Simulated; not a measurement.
Consider a (11-20) superlattice of 5 layers of CdSe and 1 of MgTe (both in the wurtzite type), in-plane lattice that of MgTe; the cell holds Cd10Se10Mg2Te2 (MgTe held in this type, which need not be the stable form).

These are PBE (plane waves to 420 eV, PAW) values and carry that method's errors. Spin–orbit coupling is left out; with elements this heavy it can move edges by tenths of an eV. Its k-point mesh 3×3×2, Fermi–Dirac width 0.01 eV.

### Question
Predict its period and gap.

### Answer
The period comes out as 12.74 Å, with the in-plane lattice vectors held at 7.982 and 7.500 Å, and the PBE gap of the superlattice over the mesh and listed points off it comes out as 0.45 eV.
